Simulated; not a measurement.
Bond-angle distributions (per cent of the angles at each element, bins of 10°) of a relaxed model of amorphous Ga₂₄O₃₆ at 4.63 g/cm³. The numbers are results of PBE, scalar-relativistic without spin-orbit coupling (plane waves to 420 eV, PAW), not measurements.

It comes from a melt-quench run on a machine-learned potential (CHGNet), relaxed afterwards by DFT. O atoms were pushed apart under 1.9 Å during the dynamics, to hinder bonds among them. The hot cell started wider than the set density and was brought back towards it in steps. It is the lowest in DFT energy of 2 quenches. It is a model cell: composition and starting density were chosen by hand, and all elements were melted together. No dispersion term was used. A short ab initio anneal came between quench and relaxation. Its density started from a set value of 4.63 and ended at 4.63 g/cm³. Cooling (nominally 440 K/ps over its main leg) ran many orders faster than in experiment, which tends to leave more defects and strain. A cell of this size samples the disorder only roughly. The volume was held where the preparation left it and the shape relaxed, at a PBE pressure of -1.9 GPa (tension). Stress components on the final sampling reach 2.0 GPa.

Neighbours within Ga-Ga 2.68 Å, Ga-O 2.34 Å, O-O 1.58 Å count as bonded. Two cations that share two anions don't count as bonded, nor two that share one unless they lie closer than Ga-Ga 2.61 Å.

| angle (°) | at Ga | at O |
|---|---|---|
| 50-60 | 0 | 0 |
| 60-70 | 0 | 0 |
| 70-80 | 4 | 0 |
| 80-90 | 19 | 2 |
| 90-100 | 15 | 24 |
| 100-110 | 20 | 6 |
| 110-120 | 19 | 32 |
| 120-130 | 9 | 17 |
| 130-140 | 3 | 14 |
| 140-150 | 2 | 5 |
| 150-160 | 3 | 0 |
| 160-170 | 2 | 0 |
| 170-180 | 2 | 1 |

They go with these counts of neighbours within the cut-offs, cation contacts included: Ga mean 4.4, most often 4; O mean 2.9, most often 3.
